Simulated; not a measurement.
**A series of runs on Ca2AsI (R-3m, 4 atoms in the cell)**

```cif
data_AsCa2I
_chemical_formula_sum 'As1 I1 Ca2'
_space_group_name_H-M_alt 'P 1'
_space_group_IT_number 1
_cell_length_a 7.85172
_cell_length_b 7.85172
_cell_length_c 7.85172
_cell_angle_alpha 32.521
_cell_angle_beta 32.521
_cell_angle_gamma 32.521
loop_
_space_group_symop_operation_xyz
  'x, y, z'
loop_
_atom_site_label
_atom_site_type_symbol
_atom_site_fract_x
_atom_site_fract_y
_atom_site_fract_z
_atom_site_occupancy
As1 As 0.50000 0.50000 0.50000 1
I1 I 0.00000 0.00000 0.00000 1
Ca1 Ca 0.23130 0.23130 0.23130 1
Ca2 Ca 0.76870 0.76870 0.76870 1
```

Base run A: r2SCAN, default PAW files made with PBE, self-consistent single point.

Its settings: kpoints.mp_grid.grid = 7 7 7; hamiltonian.xc = r2scan; hamiltonian.pseudopotentials = {kind: paw} (the program's default PAW files); scf.occupations.method = gaussian; scf.occupations.width = 0.0147 Ry.

The starting cell comes from a database of published, mostly measured structures (it also holds non-ambient and calculated ones), without a prior relaxation at this level. Spin-orbit coupling is off. The program's pressure includes its estimate of the finite-basis (Pulay) stress.

ΔF is the free energy per atom less that of run A. 

These are the values that this program gave, and no reference. The uneven shift of run I breaks the threefold symmetry of the mesh, so more k-points are left to compute.

```csv
run,"kpoints.mp_grid.grid, kpoints.mp_grid.shift",ΔF (meV/atom),pressure (GPa),largest force (eV/Å),gap on the mesh (eV),k-points
A,"7 7 7, default",0.00,-0.16,0.028,1.937,44
B,"4 4 4, default",2.9,-0.13,0.038,1.882,13
C,"4 4 4, 0.5 0.5 0.5",2.8,-0.13,0.038,1.990,10
D,"5 5 5, default",0.58,-0.15,0.031,1.987,19
E,"5 5 5, 0.5 0.5 0.5",0.58,-0.15,0.031,2.020,19
F,"6 6 6, default",0.11,-0.16,0.029,1.884,32
G,"6 6 6, 0.5 0.5 0.5",0.11,-0.16,0.029,1.933,28
H,"7 7 7, 0.5 0.5 0.5",0.00,-0.16,0.028,1.955,44
I,"7 7 7, 0 0 0.5",-0.05,-0.16,0.027,1.935,100
```

Run H against A: The free energy hardly moves (within 1 meV/atom), the pressure stays at -0.16 GPa, the largest force stays at 0.028 eV/Å and the gap on the mesh goes from 1.937 to 1.955 eV.

Run F against A: The free energy is nearly the same (within 1 meV/atom), the pressure stays at -0.16 GPa, the largest force moves little (0.028 to 0.029 eV/Å) and the gap on the mesh goes from 1.937 to 1.884 eV.

Run C against A: The free energy rises by 2.8 meV/atom, the pressure hardly changes (-0.16 to -0.13 GPa), the largest force goes from 0.028 to 0.038 eV/Å and the gap on the mesh goes from 1.937 to 1.990 eV.

Keys are those of the program.
